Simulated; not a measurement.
**Effective masses and thermopower of MoS2 (R3m)**

Data:

```xyz
3
Lattice="1.5578 0.8994 5.7852 -1.5578 0.8994 5.7852 0.0000 -1.7988 5.7852" Properties=species:S:1:pos:R:3 pbc="T T T"
Mo     0.0000     0.0000    17.3511
S      0.0000     0.0000     7.3412
S      0.0000     0.0000     4.2227
```

Calculation: PBEsol+D3BJ with spin-orbit coupling, rigid bands (plane waves, PAW). Cell: cell and atoms relaxed with PBEsol+d3bj.

```json
{
 "band_gap": "0.47 eV",
 "electron conductivity mass (300 K, dilute)": "0.65 (x), 0.65 (y), 0.44 (z) mₑ",
 "hole conductivity mass (300 K, dilute)": "0.48 (x), 0.48 (y), 1.15 (z) mₑ",
 "effective density of states N_c (300 K)": "3.5e19 cm⁻³",
 "effective density of states N_v (300 K)": "1.3e19 cm⁻³",
 "density_of_states_mass_electrons": "1.24 mₑ",
 "density_of_states_mass_holes": "0.65 mₑ",
 "Seebeck coefficient, n-type 1e19 cm⁻³, 300 K": "-351 μV/K",
 "best n-type power factor at 300 K for τ = 10 fs (best axis; densities from 1e16 to 1e21 cm⁻³ tried, whether or not they can be reached)": "22 μW/(cm·K²) at 3e20 cm⁻³",
 "Seebeck coefficient, p-type 1e19 cm⁻³, 300 K": "240 μV/K",
 "best p-type power factor at 300 K for τ = 10 fs (best axis; densities from 1e16 to 1e21 cm⁻³ tried, whether or not they can be reached)": "4.3 μW/(cm·K²) at 3e19 cm⁻³"
}
```

Rigid bands; masses and Seebeck coefficients take one relaxation time τ for all states and one kind of carrier; polarons and phonon drag are left out. Geometry: cell and atoms relaxed with PBEsol+D3(BJ).

MoS2 (R3m) is not the form stable at room temperature and pressure; it is a metastable, high-pressure, high- or low-temperature or hypothetical form. PBEsol with a dispersion correction tends to overbind, so the cell can be several per cent short, in bad cases over ten, which usually narrows a gap: MoS2 (R3m).
